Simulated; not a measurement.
Hypothetical rock salt GaSb: response to strain

Base system: GaSb in the rock salt structure (space group Fm-3m, No. 225; a hypothetical phase, not in the database extracts checked; relaxed with 0.1 eV smearing).

```
GaSb
1.0
    0.00000     2.90029     2.90029
    2.90029     0.00000     2.90029
    2.90029     2.90029     0.00000
Sb Ga
1 1
Direct
  0.00000   0.00000   0.00000
  0.50000   0.50000   0.50000
```

Cartesian axes are those of the cell as printed.

Strains are applied to the cell and any free atomic positions relax; under biaxial strain the out-of-plane vector relaxes too; under stress the whole cell relaxes.

Computed with PBE (PAW, without spin-orbit coupling).

Notes on the quantities. energy relative to the base: free energy F.

```json
[
 {"change": "base", "energy relative to the base": "0 meV/atom", "shortest interatomic distance": "2.900 Å"},
 {"change": "biaxial strain −1.08 %, plane normal [001], relaxed out of plane", "energy relative to the base": "+2.3 meV/atom", "shortest interatomic distance": "2.869 Å"},
 {"change": "uniaxial strain ε_yy = −2.79 %", "energy relative to the base": "…", "shortest interatomic distance": "2.819 Å"},
 {"change": "uniaxial stress, 2 GPa tension along z", "energy relative to the base": "…", "shortest interatomic distance": "2.888 Å"},
 {"change": "uniaxial stress, 0.5 GPa compression along z", "energy relative to the base": "+0.2 meV/atom", "shortest interatomic distance": "…"}
]
```

Problem. What belongs in the blanks?

Solution. 
- uniaxial strain ε_yy = −2.79 %, energy relative to the base: +7.5 meV/atom
- uniaxial stress, 2 GPa tension along z, energy relative to the base: +3.6 meV/atom
- uniaxial stress, 0.5 GPa compression along z, shortest interatomic distance: 2.886 Å

Beyond what the load breaks, stability against distortions was not tested. The final runs are not spin-polarised.
